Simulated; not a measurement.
Functionals compared on a slab of composition TiB2 (18 atoms a cell, 17.7 Å from the lowest to the highest atom), built from the crystal TiB2 of space group 191, at the in-plane lattice given, in the program (plane waves, PAW). The structure was relaxed with PBE; the other rows are single points on it. Cutoff 420 eV (500 eV for r2SCAN).

End structure:

```xyz
18
Lattice="3.0259 0.0000 0.0000 -1.5130 2.6205 0.0000 0.0000 0.0000 35.0000" Properties=species:S:1:pos:R:3 pbc="T T T"
Ti     0.0000     0.0000     8.0000
B      0.0000     1.7470     9.6144
B      1.5130     0.8735     9.6144
Ti     0.0000     0.0000    11.2288
B      0.0000     1.7470    12.8432
B      1.5130     0.8735    12.8432
Ti     0.0000     0.0000    14.4596
B      0.0000     1.7470    16.0708
B      1.5130     0.8735    16.0708
Ti     0.0000     0.0000    17.6854
B      0.0000     1.7470    19.2964
B      1.5130     0.8735    19.2964
Ti     0.0000     0.0000    20.9085
B      0.0000     1.7470    22.5242
B      1.5130     0.8735    22.5242
Ti     0.0000     0.0000    24.1747
B      0.0000     1.7470    25.6796
B      1.5130     0.8735    25.6796
```

Set-up: 18 atoms; mesh 12x12x1; 0.1 eV smearing; dipole correction on; 6 atoms held, the rest relaxed; start symmetry kept, larger cells not searched; no spin, no spin-orbit, no U.

```tsv
functional	work function of the top face (eV)	rough cost of the single point
PBE	6.03	–
r2SCAN	6.18	about 70 core-seconds (a rough figure)
```

The program is a first-principles code.
